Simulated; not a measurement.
**A computed series for LiF: alloy series**

Start from LiF in the rock salt structure (space group Fm-3m, No. 225; a = 4.008 Å).

The other end (x = 1) is NaF in the rock salt structure (space group Fm-3m, No. 225): 12.40 Å³/atom, gap 6.20 eV.

Na replaces a fraction x of Li; each row is one arrangement (x, atoms in the cell, starting space group or random), fully relaxed.

Calculations: unnamed code, PBEsol, PAW, cutoff 420 eV, scalar-relativistic without spin-orbit coupling.

```tsv
variant	mixing energy	band gap	volume per atom
base	–	9.05 eV	8.05 Å³
x(Na) = 0.25, 8 atoms, C2/m	+38 meV/atom	7.78 eV	9.23 Å³
x(Na) = 0.25, 8 atoms, I4/mmm	+54 meV/atom	7.80 eV	9.33 Å³
x(Na) = 0.667, 6 atoms, P-3m1	[?]	6.70 eV	10.92 Å³
x(Na) = 0.75, 8 atoms, Pm-3m	+51 meV/atom	6.55 eV	11.52 Å³
x(Na) = 0.75, 8 atoms, I4/mmm	[?]	6.54 eV	11.44 Å³
```

Some entries are withheld; estimate them.


- x(Na) = 0.667, 6 atoms, P-3m1, mixing energy: +36 meV/atom
- x(Na) = 0.75, 8 atoms, I4/mmm, mixing energy: +37 meV/atom

These are small ordered cells, not random alloys; other orderings at the same x differ. Whether these cells are dynamically stable was not tested.
